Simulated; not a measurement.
Surface: Si(100) 2x1 dimer surface, one row of 4 dimers, 5 layers, bottom layer H-capped and fixed, every top atom capped by H; cell 7.7 x 15.3 Å; two neighbouring H replaced by OH; about 5 Å thick over the host's atoms, 24 atoms held; the lower dihydride is canted and the layers over it are shifted sideways by a few tenths of an Å, alike in all states. Computed with PBE-D3(BJ) (plane waves to 420 eV, PAW). k mesh 2 x 1 x 1. The slab states were run without spin polarisation. Results hold for this slab, coverage and mesh. Barriers come from a climbing-image nudged elastic band between relaxed ends, or a saddle search from its top (force threshold 0.05 eV/Å), without zero-point or thermal terms. The saddle order is not shown. The ends were relaxed from one prepared geometry each.

The reaction: the surface fragment of SiH2Cl2 exchanges a second ligand with a neighbouring O-H group. It starts from the surface left by an earlier step (SiH2Cl2 exchanges a ligand with a surface O-H group and HCl forms), after HCl has left. Bonds to break: O(64)-H(65), Si(a0)-Cl(a2). Bonds to form or keep: O(64)-Si(a0), H(65)-Cl(a2).

Relaxed start, atoms near the reaction:

| atom | x (Å) | y (Å) | z (Å) |
|---|---|---|---|
| Si(1) | 1.673 | 4.475 | 7.605 |
| Si(3) | -3.594 | 4.471 | 7.597 |
| Si(5) | 1.051 | 6.396 | 6.398 |
| H(30) | 1.147 | 4.453 | 9.011 |
| H(31) | -3.060 | 4.430 | 8.998 |
| Si(32) | 1.681 | 8.307 | 7.629 |
| Si(33) | 1.672 | 12.140 | 7.610 |
| Si(34) | -3.576 | 8.332 | 7.567 |
| Si(36) | 1.047 | 10.220 | 6.401 |
| H(60) | 1.135 | 12.134 | 9.011 |
| O(62) | -2.986 | 8.398 | 9.139 |
| O(64) | 1.293 | 8.304 | 9.254 |
| H(65) | 0.495 | 7.814 | 9.529 |
| Si(a0) | -2.902 | 7.447 | 10.459 |
| Cl(a2) | -1.112 | 6.364 | 10.379 |
| H(a3) | -3.987 | 6.433 | 10.509 |
| H(a4) | -2.816 | 8.296 | 11.671 |

Task: Predict the barrier and the reaction energy of this step.

Result: Barrier 1.28 eV forward and 1.07 eV back, reaction energy +0.21 eV (the top comes from a saddle search started at the highest image of an unfinished band).

Task: How long are the bonds that change, at the top of the path?

Result: 
```csv
pair,start (Å),top (Å),end (Å)
O(64)-H(65),0.98,1.01,1.75
O(64)-Si(a0),3.77,2.00,1.68
H(65)-Cl(a2),2.33,2.31,1.32
Si(a0)-Cl(a2),2.09,2.88,4.21
```
